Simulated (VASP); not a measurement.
## BAs: shear stress against shear

BAs (zinc blende, F-43m, 13.332 Å³/atom and stress up to 0.01 GPa in the relaxed cell, cube axes along x, y and z) under an engineering shear γ in the xy plane. LDA in VASP (plane waves, PAW), 600 eV, 12×12×12 Γ-centred mesh, Gaussian smearing 0.05 eV; ions are relaxed, or left where forces stay under 0.02 eV/Å, within the symmetry of each cell. Stress is positive for a compressed cell.

Here s stands for strain and y for shear stress.

| strain (%) | shear stress (GPa) |
|---|---|
| 0.00 | 0.00 |
| 0.50 | -0.77 |
| 1.00 | -1.55 |
| 1.50 | -2.32 |
| 3.00 | ? |

### Question
Using a straight line, estimate the missing y at s = 3.00 from the other rows, showing the fit.

### Answer
Means: s 0.75000, y -1.160. About the means, the sum of products is -1.9350 and the sum of squares of s is 1.2500; the slope is their ratio. Least squares gives y = 0.001 - 1.5480·s. Residuals (row less fit): -0.001, 0.003, -0.003, 0.001; standard error 0.003 (degrees of freedom: 2). The slope gives the elastic constant C44 = 154.8 ± 0.3 GPa (± standard error of the fit, which holds the terms cut off). At the withheld row, y = 0.001 - 1.5480 × 3.0 = -4.643 GPa. The calculation gives -4.65 GPa, 0.007 GPa below the prediction (0.2 % of the range of y in the table). The row lies outside the fitted rows, so this is an extrapolation. The scatter of the fitted rows lies at the last printed digit.

Rows are the converged runs of the series near zero and its far end, less any whose ions stayed unrelaxed beside relaxed ones; series whose fitted rows scatter by over a few per cent of the range, as at a crossing or softening among them, aren't shown in this form. Most that stay on the fit to the last digits aren't either.
